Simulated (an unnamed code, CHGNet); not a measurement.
**PbI₂ (R-3m, No. 166, 6 atoms in the primitive cell; a and c are those of the hexagonal cell, three times as large; start mp-569595): properties by level of theory**

| level (code) | lattice constant a (Å) | lattice parameter c (Å) |
|---|---|---|
| CHGNet-r²SCAN | [?] | 44.830 |
| LDA (unnamed code) | 4.467 | 40.972 |
| r²SCAN+rVV10 (unnamed code) | 4.560 | 42.460 |

Fill in the missing entries.


- CHGNet-r²SCAN, lattice constant a (Å): 4.599

Caveats: the relaxation could not lower the start's symmetry, so the cell can be a saddle point above a distorted one (CHGNet-r²SCAN). The unnamed code's density-functional and Hartree–Fock values are scalar-relativistic unless marked +SOC, with PAW data made under PBE.

The computed numbers hold no vibrational or temperature effects.

A start named mp-… is a Materials Project structure, which need not be a measured phase.

The unnamed code is a program for electronic structure.
